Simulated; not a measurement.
Subject: the energy change from cell B to cell A (net 1 F taken out and 1 O added, other atoms rearranged, in a slab cell with nine atoms a plane). Reaction: cell B + OH (gas) → cell A + HF (gas). A negative value means that the right-hand side lies lower.

Cell A: a stack of composition C36H10OSi36 on the in-plane vectors of SiC (3C, zinc blende, F-43m) (111), but not a cut of that crystal, 83 atoms, hexagonal cell of 9.23 Å (73.7 Å²), symmetry P1 within 0.02 Å, 11.5 Å thick under 16 Å of vacuum, so it may be strained; planes from bottom to top: H9 | Si9 | C9 | Si9 | C9 | Si9 | C9 | Si9C9 | HO, its two faces unlike (dipole correction applied); foreign atoms: nine times H bound to 1 Si at 1.50 Å; OH bound through O to 1 C at 1.46 Å; a model cell; spin state with PBE: parallel moments, net moment 8.0 μB a cell, k-point mesh 3×3×1.
```yaml
crystal:
  lattice:
    - [9.22515, 0.00000, 0.00000]
    - [4.61257, 7.98921, 0.00000]
    - [0.00000, 0.00000, 27.40339]
  atoms:
    - { symbol: Si, position: [0.00001, 0.99978, 0.34691] }
    - { symbol: C, position: [0.11111, 0.11088, 0.36949] }
    - { symbol: Si, position: [0.99989, 0.33319, 0.34698] }
    - { symbol: C, position: [0.11110, 0.44429, 0.36948] }
    - { symbol: Si, position: [0.99997, 0.66653, 0.34693] }
    - { symbol: C, position: [0.11113, 0.77760, 0.36951] }
    - { symbol: Si, position: [0.33342, 0.99966, 0.34698] }
    - { symbol: C, position: [0.44452, 0.11087, 0.36948] }
    - { symbol: Si, position: [0.33337, 0.33313, 0.34693] }
    - { symbol: C, position: [0.44448, 0.44425, 0.36952] }
    - { symbol: Si, position: [0.33339, 0.66648, 0.34697] }
    - { symbol: C, position: [0.44450, 0.77748, 0.36962] }
    - { symbol: Si, position: [0.66676, 0.99974, 0.34693] }
    - { symbol: C, position: [0.77783, 0.11090, 0.36951] }
    - { symbol: Si, position: [0.66671, 0.33316, 0.34697] }
    - { symbol: C, position: [0.77771, 0.44427, 0.36962] }
    - { symbol: Si, position: [0.66667, 0.66644, 0.34701] }
    - { symbol: C, position: [0.77780, 0.77757, 0.36954] }
    - { symbol: Si, position: [0.11111, 0.11088, 0.43832] }
    - { symbol: C, position: [0.22225, 0.22201, 0.46094] }
    - { symbol: Si, position: [0.11110, 0.44431, 0.43831] }
    - { symbol: C, position: [0.22227, 0.55538, 0.46106] }
    - { symbol: Si, position: [0.11113, 0.77761, 0.43835] }
    - { symbol: C, position: [0.22223, 0.88872, 0.46110] }
    - { symbol: Si, position: [0.44455, 0.11086, 0.43831] }
    - { symbol: C, position: [0.55563, 0.22204, 0.46106] }
    - { symbol: Si, position: [0.44447, 0.44424, 0.43835] }
    - { symbol: C, position: [0.55542, 0.55519, 0.46134] }
    - { symbol: Si, position: [0.44454, 0.77742, 0.43848] }
    - { symbol: C, position: [0.55555, 0.88872, 0.46112] }
    - { symbol: Si, position: [0.77786, 0.11089, 0.43835] }
    - { symbol: C, position: [0.88896, 0.22199, 0.46110] }
    - { symbol: Si, position: [0.77766, 0.44430, 0.43848] }
    - { symbol: C, position: [0.88897, 0.55531, 0.46113] }
    - { symbol: Si, position: [0.77780, 0.77755, 0.43840] }
    - { symbol: C, position: [0.88893, 0.88870, 0.46108] }
    - { symbol: Si, position: [0.22221, 0.22199, 0.52999] }
    - { symbol: C, position: [0.11128, 0.11102, 0.55250] }
    - { symbol: Si, position: [0.22223, 0.55553, 0.53016] }
    - { symbol: C, position: [0.11200, 0.44375, 0.55259] }
    - { symbol: Si, position: [0.22229, 0.88863, 0.53028] }
    - { symbol: C, position: [0.11118, 0.77760, 0.55262] }
    - { symbol: Si, position: [0.55579, 0.22200, 0.53016] }
    - { symbol: C, position: [0.44401, 0.11174, 0.55256] }
    - { symbol: Si, position: [0.55518, 0.55494, 0.53057] }
    - { symbol: C, position: [0.44367, 0.44343, 0.55318] }
    - { symbol: Si, position: [0.55547, 0.88892, 0.53026] }
    - { symbol: C, position: [0.44443, 0.77766, 0.55268] }
    - { symbol: Si, position: [0.88888, 0.22205, 0.53029] }
    - { symbol: C, position: [0.77785, 0.11093, 0.55262] }
    - { symbol: Si, position: [0.88919, 0.55521, 0.53027] }
    - { symbol: C, position: [0.77790, 0.44419, 0.55268] }
    - { symbol: Si, position: [0.88899, 0.88874, 0.53027] }
    - { symbol: C, position: [0.77785, 0.77761, 0.55254] }
    - { symbol: Si, position: [0.11150, 0.11125, 0.62352] }
    - { symbol: C, position: [0.00049, 0.00017, 0.63900] }
    - { symbol: Si, position: [0.11188, 0.44497, 0.62251] }
    - { symbol: C, position: [0.00099, 0.33366, 0.63897] }
    - { symbol: Si, position: [0.11151, 0.77779, 0.62374] }
    - { symbol: C, position: [0.00030, 0.66664, 0.63884] }
    - { symbol: Si, position: [0.44534, 0.11158, 0.62247] }
    - { symbol: C, position: [0.33393, 0.00081, 0.63898] }
    - { symbol: Si, position: [0.44420, 0.44388, 0.62340] }
    - { symbol: C, position: [0.33308, 0.33268, 0.64577] }
    - { symbol: Si, position: [0.44462, 0.77797, 0.62378] }
    - { symbol: C, position: [0.33376, 0.66643, 0.63905] }
    - { symbol: Si, position: [0.77810, 0.11122, 0.62375] }
    - { symbol: C, position: [0.66696, 0.00000, 0.63884] }
    - { symbol: Si, position: [0.77819, 0.44438, 0.62378] }
    - { symbol: C, position: [0.66673, 0.33347, 0.63905] }
    - { symbol: Si, position: [0.77810, 0.77779, 0.62360] }
    - { symbol: C, position: [0.66699, 0.66675, 0.63905] }
    - { symbol: H, position: [0.99998, 0.99974, 0.29222] }
    - { symbol: H, position: [0.99956, 0.33333, 0.29228] }
    - { symbol: H, position: [0.99991, 0.66665, 0.29224] }
    - { symbol: H, position: [0.33356, 0.99935, 0.29228] }
    - { symbol: H, position: [0.33343, 0.33319, 0.29224] }
    - { symbol: H, position: [0.33348, 0.66655, 0.29227] }
    - { symbol: H, position: [0.66687, 0.99967, 0.29224] }
    - { symbol: H, position: [0.66678, 0.33326, 0.29227] }
    - { symbol: H, position: [0.66660, 0.66636, 0.29231] }
    - { symbol: O, position: [0.33508, 0.33456, 0.69914] }
    - { symbol: H, position: [0.27916, 0.27507, 0.71063] }
```

Cell B: a stack of composition C36H10FSi36 on the in-plane vectors of SiC (3C, zinc blende, F-43m) (111), but not a cut of that crystal, 83 atoms, hexagonal cell of 9.23 Å (73.7 Å²), symmetry P3m1 within 0.02 Å, 12.3 Å thick under 16 Å of vacuum, so it may be strained; planes from bottom to top: H9 | Si9 | C9 | Si9 | C9 | Si9 | C9 | Si9C9 | H | F, its two faces unlike (dipole correction applied); foreign atoms: nine times H bound to 1 Si at 1.50 Å; HF with no bond to the solid, its nearest contact H···C 1.87 Å; a model cell; spin state with PBE: moments up on 8 and down on 1 atoms, net moment 7.0 μB a cell, k-point mesh 3×3×1.
```yaml
crystal:
  lattice:
    - [9.22515, 0.00000, 0.00000]
    - [4.61257, 7.98921, 0.00000]
    - [0.00000, 0.00000, 28.59428]
  atoms:
    - { symbol: Si, position: [0.00000, 0.00000, 0.33284] }
    - { symbol: C, position: [0.11111, 0.11111, 0.35449] }
    - { symbol: Si, position: [0.99997, 0.33334, 0.33287] }
    - { symbol: C, position: [0.11110, 0.44445, 0.35449] }
    - { symbol: Si, position: [0.99997, 0.66669, 0.33287] }
    - { symbol: C, position: [0.11111, 0.77779, 0.35449] }
    - { symbol: Si, position: [0.33334, 0.99997, 0.33287] }
    - { symbol: C, position: [0.44445, 0.11110, 0.35449] }
    - { symbol: Si, position: [0.33333, 0.33333, 0.33286] }
    - { symbol: C, position: [0.44445, 0.44445, 0.35449] }
    - { symbol: Si, position: [0.33334, 0.66669, 0.33287] }
    - { symbol: C, position: [0.44445, 0.77777, 0.35452] }
    - { symbol: Si, position: [0.66669, 0.99997, 0.33287] }
    - { symbol: C, position: [0.77779, 0.11111, 0.35449] }
    - { symbol: Si, position: [0.66669, 0.33334, 0.33287] }
    - { symbol: C, position: [0.77777, 0.44445, 0.35452] }
    - { symbol: Si, position: [0.66667, 0.66667, 0.33288] }
    - { symbol: C, position: [0.77777, 0.77777, 0.35452] }
    - { symbol: Si, position: [0.11106, 0.11106, 0.42047] }
    - { symbol: C, position: [0.22221, 0.22221, 0.44220] }
    - { symbol: Si, position: [0.11106, 0.44447, 0.42046] }
    - { symbol: C, position: [0.22221, 0.55558, 0.44220] }
    - { symbol: Si, position: [0.11106, 0.77787, 0.42047] }
    - { symbol: C, position: [0.22219, 0.88891, 0.44227] }
    - { symbol: Si, position: [0.44447, 0.11106, 0.42046] }
    - { symbol: C, position: [0.55558, 0.22221, 0.44220] }
    - { symbol: Si, position: [0.44447, 0.44447, 0.42046] }
    - { symbol: C, position: [0.55554, 0.55554, 0.44227] }
    - { symbol: Si, position: [0.44439, 0.77780, 0.42050] }
    - { symbol: C, position: [0.55554, 0.88892, 0.44227] }
    - { symbol: Si, position: [0.77787, 0.11106, 0.42047] }
    - { symbol: C, position: [0.88891, 0.22219, 0.44227] }
    - { symbol: Si, position: [0.77780, 0.44439, 0.42050] }
    - { symbol: C, position: [0.88892, 0.55554, 0.44227] }
    - { symbol: Si, position: [0.77780, 0.77780, 0.42050] }
    - { symbol: C, position: [0.88891, 0.88891, 0.44227] }
    - { symbol: Si, position: [0.22211, 0.22211, 0.50847] }
    - { symbol: C, position: [0.11112, 0.11112, 0.52997] }
    - { symbol: Si, position: [0.22211, 0.55579, 0.50847] }
    - { symbol: C, position: [0.11131, 0.44434, 0.52981] }
    - { symbol: Si, position: [0.22229, 0.88886, 0.50857] }
    - { symbol: C, position: [0.11112, 0.77777, 0.52997] }
    - { symbol: Si, position: [0.55579, 0.22211, 0.50847] }
    - { symbol: C, position: [0.44434, 0.11131, 0.52981] }
    - { symbol: Si, position: [0.55569, 0.55569, 0.50856] }
    - { symbol: C, position: [0.44434, 0.44434, 0.52981] }
    - { symbol: Si, position: [0.55569, 0.88862, 0.50856] }
    - { symbol: C, position: [0.44444, 0.77778, 0.53006] }
    - { symbol: Si, position: [0.88886, 0.22229, 0.50857] }
    - { symbol: C, position: [0.77777, 0.11112, 0.52997] }
    - { symbol: Si, position: [0.88862, 0.55569, 0.50856] }
    - { symbol: C, position: [0.77778, 0.44444, 0.53006] }
    - { symbol: Si, position: [0.88886, 0.88886, 0.50857] }
    - { symbol: C, position: [0.77778, 0.77778, 0.53006] }
    - { symbol: Si, position: [0.11109, 0.11109, 0.59812] }
    - { symbol: C, position: [0.00000, 0.00000, 0.61275] }
    - { symbol: Si, position: [0.11044, 0.44478, 0.59781] }
    - { symbol: C, position: [0.00013, 0.33325, 0.61270] }
    - { symbol: Si, position: [0.11109, 0.77783, 0.59812] }
    - { symbol: C, position: [0.00013, 0.66662, 0.61270] }
    - { symbol: Si, position: [0.44478, 0.11044, 0.59781] }
    - { symbol: C, position: [0.33325, 0.00013, 0.61270] }
    - { symbol: Si, position: [0.44478, 0.44478, 0.59781] }
    - { symbol: C, position: [0.33333, 0.33333, 0.61265] }
    - { symbol: Si, position: [0.44435, 0.77783, 0.59801] }
    - { symbol: C, position: [0.33325, 0.66662, 0.61270] }
    - { symbol: Si, position: [0.77783, 0.11109, 0.59812] }
    - { symbol: C, position: [0.66662, 0.00013, 0.61270] }
    - { symbol: Si, position: [0.77783, 0.44435, 0.59801] }
    - { symbol: C, position: [0.66662, 0.33325, 0.61270] }
    - { symbol: Si, position: [0.77783, 0.77783, 0.59801] }
    - { symbol: C, position: [0.66667, 0.66667, 0.61275] }
    - { symbol: H, position: [0.00000, 0.00000, 0.28043] }
    - { symbol: H, position: [0.99988, 0.33340, 0.28045] }
    - { symbol: H, position: [0.99988, 0.66672, 0.28045] }
    - { symbol: H, position: [0.33340, 0.99988, 0.28045] }
    - { symbol: H, position: [0.33333, 0.33333, 0.28044] }
    - { symbol: H, position: [0.33340, 0.66672, 0.28045] }
    - { symbol: H, position: [0.66672, 0.99988, 0.28045] }
    - { symbol: H, position: [0.66672, 0.33340, 0.28045] }
    - { symbol: H, position: [0.66667, 0.66667, 0.28047] }
    - { symbol: F, position: [0.33333, 0.33333, 0.71140] }
    - { symbol: H, position: [0.33333, 0.33333, 0.67800] }
```

Reference: an isolated HF molecule (singlet) in a box of 11 × 11 × 13 Å.

Reference: an isolated OH molecule (doublet) in a box of 11 × 11 × 13 Å.

Computed with an electronic-structure code (plane waves, PAW), the program's default PAW set, cutoff 420 eV, 500 eV for r2SCAN. The structures are at rest with PBE+D3(BJ), within the held lattices; other levels are single points on them. HSE06 runs on coarser k-point meshes, mended by the PBE difference between the two meshes. Neutral cells; Fermi-Dirac smearing of at most 0.05 eV in the solids, energies taken to zero width. The lattices are those relaxed with PBE+D3(BJ) or held as stated, so at other levels the solids can be strained, which adds to the spread. Larger cells are relaxed from a start prepared with the learned potential CHGNet, on a coarser mesh till forces fall under 0.03 eV/Å, which some starts already meet. A dispersion term (D3(BJ), or D4 for r2SCAN) was computed beside these levels and is taken off wherever the name lacks it. The PAW files were made for PBE and serve at the other functionals too. Space groups of crystals are read within 0.01 Å. Nuclei at rest; no vibrational terms. The structures are the rest points that the relaxations reached, not proven lowest. Spin states are those reached from the starting moments, not proven ground states. No correction for cell size. Cell B has symmetry P3m1 within 0.02 Å and got no random move, so less symmetric positions, which may lie lower, weren't tried.

Task: Predict the value from r2SCAN.

Result: -3.30 eV, for cell B + OH (gas) → cell A + HF (gas).

Task: List the value at the remaining levels and say how far they part.

Result: 
| Method | value (eV) | less r2SCAN |
|---|---|---|
| PBE | -3.58 | -0.28 |
| PBE+D3(BJ) | -3.59 | -0.29 |
| r2SCAN+D4 | -3.32 | -0.02 |
| HSE06 | -3.46 | -0.16 |

The levels shown span 0.29 eV, from PBE+D3(BJ) (-3.59) to r2SCAN (-3.30).

The program is a code for electronic structure.
